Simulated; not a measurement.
# Be: response to strain

The reference is Be in the hcp (Mg type) structure (space group P6_3/mmc, No. 194; relaxed with 0.1 eV smearing).

```
Be
1.0
    2.26274     0.00000     0.00000
   -1.13137     1.95959     0.00000
    0.00000     0.00000     3.56641
Be
2
Direct
  0.66667   0.33333   0.75000
  0.33333   0.66667   0.25000
```

Cartesian axes are those of the cell as printed.

Strains are applied to the cell and any free atomic positions relax.

Computed with PBE, PAW, 420 eV (spin-orbit coupling left out).

Notes on the quantities. energy relative to the base: free energy F; pressure: mean of the normal stresses, compression positive.

| change | energy relative to the base | pressure | volume per atom |
|---|---|---|---|
| base | 0 meV/atom | 0.0 GPa | 7.91 Å³ |
| tensor shear ε_xz = +0.86 % | +1.2 meV/atom | 0.0 GPa | 7.91 Å³ |
| tensor shear ε_xz = +1.43 % | +3.3 meV/atom | 0.1 GPa | 7.91 Å³ |
| tensor shear ε_xz = +1.71 % | [?] | 0.1 GPa | 7.90 Å³ |
| tensor shear ε_xz = +2.00 % | [?] | 0.1 GPa | 7.90 Å³ |
| tensor shear ε_xz = +0.57 % | +0.5 meV/atom | 0.0 GPa | 7.91 Å³ |
| tensor shear ε_xz = +0.29 % | +0.1 meV/atom | 0.0 GPa | 7.91 Å³ |
| tensor shear ε_xz = +1.14 % | [?] | 0.0 GPa | 7.91 Å³ |

Task: Complete the table.

Result: 
- tensor shear ε_xz = +1.71 %, energy relative to the base: +4.8 meV/atom
- tensor shear ε_xz = +2.00 %, energy relative to the base: +6.5 meV/atom
- tensor shear ε_xz = +1.14 %, energy relative to the base: +2.1 meV/atom

Stability against distortions was not tested.
